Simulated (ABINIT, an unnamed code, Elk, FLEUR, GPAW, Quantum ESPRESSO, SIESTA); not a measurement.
# Code comparison for TiO (P-6m2, 2 atoms in the cell)

Self-consistent single point, at a second geometry (lattice scaled by 0.98). First geometry:

```
CELL_PARAMETERS angstrom
      2.82253     0.00000     0.00000
     -1.41126     2.44438     0.00000
      0.00000     0.00000     2.83628
ATOMIC_POSITIONS crystal
  Ti 0.66667 0.33333 0.00000
  O  0.00000 0.00000 0.50000
```

Shared settings, as the unnamed code writes them: kpoints.mp_grid.grid = 13 13 12; scf.occupations.method = fermi_dirac; scf.occupations.width = 0.1 eV. Potentials and cutoffs stand in the table.

| code | model | ΔF from the first geometry (meV/atom) | cutoff |
|---|---|---|---|
| Elk | PBEsol, all-electron FP-LAPW, Elk's shipped species files, APW+lo basis with extra local orbitals | -6.0 | rgkmax 7.5 |
| Quantum ESPRESSO | PBEsol, SSSP 1.1.2 efficiency (PBE) pseudopotentials | -7.1 | 55 Ry |
| FLEUR | PBEsol, all-electron FLAPW (FLEUR), scalar-relativistic valence | -6.2 | Kmax 4.4 1/bohr |
| ABINIT | PBEsol, norm-conserving pseudopotentials (PseudoDojo nc-sr-04 PBEsol standard) | -9.2 | 42 Ha |
| unnamed code | PBEsol, PAW files made with PBE | -7.8 | default |
| GPAW | PBEsol, GPAW PAW datasets PBEsol (made by gpaw-setup) | -0.9 | 950 eV |
| SIESTA | GGA PBEsol, numerical atomic orbitals TZP, PseudoDojo PBEsol standard norm-conserving potentials (rewritten from UPF to PSML) | -9.0 | grid 400 Ry |

On the unnamed code's run: spin polarisation is off, so a magnetic state, if there is one, cannot be reached.

The spread over the programs that give each value: ΔF from the first geometry within 8.3 meV/atom.

SIESTA uses small atom-centred bases, whose incompleteness enters pressures, forces and empty levels differently from a plane-wave cutoff. Elk and FLEUR treat all electrons, but the usual bases taken here (sphere radii, linearisation, local orbitals, empty states) were not tested for convergence, so the values are no reference for the others. 

The starting cell comes from a database of computed structures (which also holds hypothetical and non-ambient phases and stackings), without a prior relaxation at this level. Its lattice was rescaled by a random factor within 2.5 % of one. For this run, on top of that: lattice scaled by 0.98.

Keys are those of the unnamed code.
